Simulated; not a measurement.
Electronic density of states of amorphous In₉Ga₉Zn₉O₃₈Sn, density 5.91 g/cm³, on a 2×2×2 Γ-centred mesh with a Gaussian width of 0.1 eV; energies count from the Fermi level, whose place inside the gap is arbitrary. Cell and mesh are small, so fine structure isn't converged. Computed with PBE, scalar-relativistic without spin-orbit coupling (plane waves to 420 eV, PAW). Sampling: a 2×2×2 Γ-centred mesh; Fermi-Dirac width 0.02 eV; no spin polarisation. At PBE the levels at the filled edge of the gap are localised (band-tail or defect states).

The cell was made by melting and quenching with the CHGNet potential and then relaxed with DFT. O atoms were pushed apart under 1.9 Å during the dynamics, to hinder bonds among them. The hot cell started wider than the set density and was brought back towards it in steps. It is the lowest in DFT energy of 2 quenches. It is a model cell: composition and starting density were chosen by hand, and all elements were melted together. No dispersion term was used. Its density started from a set value of 5.91 and ended at 5.91 g/cm³. Cooling (nominally 260 K/ps over its main leg) ran many orders faster than in experiment, which tends to leave more defects and strain. One small periodic cell is one sample of the glass; other quenches scatter about these values. The volume was held where the preparation left it and the shape relaxed, at a PBE pressure of 3.1 GPa. Stress components on the final sampling reach 3.2 GPa.

(E - EF (eV), states/(eV atom)): (-12.00, 0.00); (-11.90, 0.00); (-11.80, 0.00); (-11.70, 0.00); (-11.60, 0.00); (-11.50, 0.00); (-11.40, 0.00); (-11.30, 0.00); (-11.20, 0.00); (-11.10, 0.00); (-11.00, 0.00); (-10.90, 0.00); (-10.80, 0.00); (-10.70, 0.00); (-10.60, 0.00); (-10.50, 0.00); (-10.40, 0.00); (-10.30, 0.00); (-10.20, 0.00); (-10.10, 0.00); (-10.00, 0.00); (-9.90, 0.00); (-9.80, 0.00); (-9.70, 0.00); (-9.60, 0.00); (-9.50, 0.00); (-9.40, 0.00); (-9.30, 0.00); (-9.20, 0.00); (-9.10, 0.00); (-9.00, 0.00); (-8.90, 0.00); (-8.80, 0.00); (-8.70, 0.00); (-8.60, 0.00); (-8.50, 0.00); (-8.40, 0.00); (-8.30, 0.00); (-8.20, 0.00); (-8.10, 0.00); (-8.00, 0.00); (-7.90, 0.00); (-7.80, 0.00); (-7.70, 0.00); (-7.60, 0.00); (-7.50, 0.00); (-7.40, 0.02); (-7.30, 0.10); (-7.20, 0.18); (-7.10, 0.20); (-7.00, 0.24); (-6.90, 0.32); (-6.80, 0.31); (-6.70, 0.27); (-6.60, 0.28); (-6.50, 0.28); (-6.40, 0.33); (-6.30, 0.40); (-6.20, 0.43); (-6.10, 0.48); (-6.00, 0.53); (-5.90, 0.61); (-5.80, 0.79); (-5.70, 0.88); (-5.60, 0.97); (-5.50, 1.16); (-5.40, 1.26); (-5.30, 1.27); (-5.20, 1.20); (-5.10, 1.16); (-5.00, 1.15); (-4.90, 1.07); (-4.80, 0.98); (-4.70, 0.92); (-4.60, 0.88); (-4.50, 0.81); (-4.40, 0.72); (-4.30, 0.67); (-4.20, 0.63); (-4.10, 0.62); (-4.00, 0.60); (-3.90, 0.60); (-3.80, 0.59); (-3.70, 0.59); (-3.60, 0.62); (-3.50, 0.65); (-3.40, 0.66); (-3.30, 0.69); (-3.20, 0.61); (-3.10, 0.59); (-3.00, 0.67); (-2.90, 0.71); (-2.80, 0.72); (-2.70, 0.73); (-2.60, 0.77); (-2.50, 0.73); (-2.40, 0.71); (-2.30, 0.76); (-2.20, 0.76); (-2.10, 0.77); (-2.00, 0.79); (-1.90, 0.77); (-1.80, 0.79); (-1.70, 0.86); (-1.60, 0.85); (-1.50, 0.88); (-1.40, 0.93); (-1.30, 0.89); (-1.20, 0.85); (-1.10, 0.85); (-1.00, 0.83); (-0.90, 0.76); (-0.80, 0.80); (-0.70, 0.75); (-0.60, 0.48); (-0.50, 0.21); (-0.40, 0.16); (-0.30, 0.10); (-0.20, 0.01); (-0.10, 0.00); (0.00, 0.00); (0.10, 0.00); (0.20, 0.01); (0.30, 0.02); (0.40, 0.01); (0.50, 0.00); (0.60, 0.00); (0.70, 0.00); (0.80, 0.00); (0.90, 0.00); (1.00, 0.00); (1.10, 0.00); (1.20, 0.00); (1.30, 0.01); (1.40, 0.03); (1.50, 0.05); (1.60, 0.06); (1.70, 0.06); (1.80, 0.03); (1.90, 0.02); (2.00, 0.04); (2.10, 0.06); (2.20, 0.07); (2.30, 0.08); (2.40, 0.09); (2.50, 0.08); (2.60, 0.08); (2.70, 0.06); (2.80, 0.04); (2.90, 0.04); (3.00, 0.08); (3.10, 0.09); (3.20, 0.11); (3.30, 0.13); (3.40, 0.14); (3.50, 0.13); (3.60, 0.17); (3.70, 0.17); (3.80, 0.17); (3.90, 0.17); (4.00, 0.17); (4.10, 0.23); (4.20, 0.25); (4.30, 0.24); (4.40, 0.21); (4.50, 0.15); (4.60, 0.16); (4.70, 0.24); (4.80, 0.27); (4.90, 0.29); (5.00, 0.28); (5.10, 0.29); (5.20, 0.31); (5.30, 0.29); (5.40, 0.28); (5.50, 0.29); (5.60, 0.35); (5.70, 0.32); (5.80, 0.35); (5.90, 0.37); (6.00, 0.34); (6.10, 0.35); (6.20, 0.36); (6.30, 0.37); (6.40, 0.36); (6.50, 0.31); (6.60, 0.29); (6.70, 0.29); (6.80, 0.30); (6.90, 0.32); (7.00, 0.29); (7.10, 0.27); (7.20, 0.25); (7.30, 0.30); (7.40, 0.31); (7.50, 0.21); (7.60, 0.25); (7.70, 0.29); (7.80, 0.30)

The level gap on this mesh is 0.65 eV; the broadening fills part of it in the curve.
